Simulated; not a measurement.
# Several settings converged on SrSO4 (F-43m, 6 atoms in the cell)

```yaml
crystal:
  lattice:
    - [0.00000, 3.62242, 3.62242]
    - [3.62242, 0.00000, 3.62242]
    - [3.62242, 3.62242, 0.00000]
  atoms:
    - { symbol: Sr, position: [0.50000, 0.50000, 0.50000] }
    - { symbol: S, position: [0.00000, 0.00000, 0.00000] }
    - { symbol: O, position: [0.88106, 0.88106, 0.88106] }
    - { symbol: O, position: [0.35682, 0.88106, 0.88106] }
    - { symbol: O, position: [0.88106, 0.88106, 0.35682] }
    - { symbol: O, position: [0.88106, 0.35682, 0.88106] }
```

Base method: LDA (PW92), default PAW files made with PBE (plane waves).

Base settings: basis.ecutwfc = 30.9 Ry; kpoints.mp_grid.grid = 6 6 6; hamiltonian.xc = lda; hamiltonian.pseudopotentials = {kind: paw} (the program's default PAW files); scf.occupations.method = fixed.

Core times come from one kind of shared machine, to one figure; runs under 30 s give none.

**Zone-centre phonons against the cutoff**

In this ladder: phonons.method = dfpt; phonons.dielectric = true; phonons.rigid_motions = translations.

The mesh stays at the base's, so the ladder's end is converged at best in this setting alone.

Frequencies are those of the unrelaxed cell, without the LO-TO term of polar crystals. Negative values stand for imaginary frequencies: the cubic cell, as run, is unstable against these modes. The stable form of SrSO4 at ambient conditions is orthorhombic celestine, not this cell.

Only quantities that move along the ladder and can be compared are tabulated.

ε∞ and Born charges come from denser meshes that the program picks itself.

```tsv
basis.ecutwfc	highest zone-centre frequency (cm⁻¹)	lowest optical frequency (cm⁻¹)	largest Born charge (mean of the diagonal) (e)	mean ε∞	core time / last (rough)
15.4 Ry	914.0	-51.8	3.072	2.693	0.2
18.4 Ry	1031.2	-99.5	3.187	2.638	0.3
21.7 Ry	1072.6	-70.5	3.227	2.626	0.3
30.9 Ry	1066.5	-75.9	3.235	2.622	0.5
46.3 Ry	1066.4	-75.4	3.235	2.622	1
```

Coarsest basis.ecutwfc that holds the lowest optical frequency within 2 cm⁻¹ of the last step, with all finer ones: 30.9 Ry; the step before is off by 4.9 cm⁻¹.

Coarsest basis.ecutwfc that holds the largest Born charge (mean of the diagonal) within 0.01 e of the last step, with all finer ones: 21.7 Ry, at about 0.3 of the last step's time; the step before is off by 0.048 e.

Coarsest basis.ecutwfc that holds the mean ε∞ within 0.02 of the last step, with all finer ones: 18.4 Ry, at about 0.3 of the last step's time; the step before is off by 0.071.

**Zone-centre phonons against the SCF threshold**

In this ladder: phonons.method = dfpt; phonons.dielectric = true; phonons.rigid_motions = translations.

The mesh stays at the base's, so the ladder's end is converged at best in this setting alone.

Only quantities that move along the ladder and can be compared are tabulated.

ε∞ and Born charges come from denser meshes that the program picks itself.

```tsv
scf.convergence.dr2_threshold	largest Born charge (mean of the diagonal) (e)	core time / last (rough)
0.001 eV	3.257	0.7
1e-05 eV	3.237	0.7
1e-07 eV	3.235	0.8
1e-11 eV	3.235	1
```

Coarsest scf.convergence.dr2_threshold that holds the largest Born charge (mean of the diagonal) within 0.01 e of the last step, with all finer ones: 1e-05 eV; the step before is off by 0.022 e.

**The dielectric constant against the mesh**

In this ladder: dielectric = true; dielectric.field_mesh = kpoints.

Only quantities that move along the ladder and can be compared are tabulated.

```tsv
kpoints.mp_grid.grid	largest Born charge (mean of the diagonal) (e)	mean ε∞
2 2 2	3.246	2.532
3 3 3	3.236	2.609
4 4 4	3.235	2.620
6 6 6	3.235	2.622
14 14 14	3.235	2.622
```

Coarsest kpoints.mp_grid.grid that holds the largest Born charge (mean of the diagonal) within 0.01 e of the last step, with all finer ones: 3 3 3; the step before is off by 0.011 e.

Coarsest kpoints.mp_grid.grid that holds the mean ε∞ within 0.05 of the last step, with all finer ones: 3 3 3; the step before is off by 0.091.

On the base run: the starting cell comes from a database of computed structures (which also holds hypothetical and non-ambient phases and stackings), without a prior relaxation at this level. Its lattice was rescaled by up to half a per cent. In the base run, with a pressure of about -7 GPa the cell is away from its equilibrium volume at this level.

Keys are those of the program.
